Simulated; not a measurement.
Functionals compared on a N vacancy (surface) in a 2x2 cell of the 1x1 (10-10) surface of wurtzite AlN (cut with top plane Al + N), in the program (plane waves, PAW). The structure was relaxed with PBE; the other rows are single points on it, each with its references at the same level. The formation energy is that of the neutral vacancy, with the removed N atom counted as half a N2 molecule. Cutoff 420 eV (500 eV for r2SCAN). The points keep PBE's geometry, so the relaxation of a polaron and the settling of charge on one site are left out. All three functionals used the mesh 3x2x1.

Slab: 63 atoms, 8.9 Å thick at the start (thin: gaps and levels are the slab's own); k 3x2x1, smearing 0.01 eV, dipole-corrected; 16 atoms held, the rest relaxed; start symmetry kept, larger cells not searched; spin-polarised from one start with parallel moments (other orders not tried), ending with about 1.0 μB a cell; orders that need a larger cell were not tried, no spin-orbit, no U. These notes are the PBE run's. r2SCAN: The program's check for a lower electronic state was not made. HSE06: The program's check for a lower electronic state was not made.

```
functional  formation energy (eV)  magnetic moment of the cell (μB)
----------  ---------------------  --------------------------------
PBE                          3.38                              1.00
r2SCAN                       3.91                              1.00
HSE06                        3.69                              1.00
```

The program is a code for electronic structure.
